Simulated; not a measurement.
Take TiO2 in the rutile structure (space group P4_2/mnm, No. 136; a = 4.591 Å, c = 2.939 Å) as the base.

The change: a hydrostatic pressure of 3 GPa.

Levels (PAW): PBEsol (420 eV, without spin-orbit coupling); r2SCAN (500 eV, without spin-orbit coupling).

The geometry is relaxed with PBEsol.

- PBEsol band gap = 1.88 eV
- PBEsol pressure = 3.00 GPa
- PBEsol gap character = direct at Γ

With r2SCAN at the same geometry, the band gap goes up by 0.37 eV (1.88 eV → 2.25 eV); the pressure increases by 2.185 GPa (3.00 GPa → 5.18 GPa); the gap character stays direct at Γ.

Single points use the geometry relaxed with PBEsol. Their cutoffs differ, which shifts pressures a little. Load acts through the strain it causes; cell and atoms are relaxed under it. No phonon test of stability was made. The final runs are not spin-polarised.
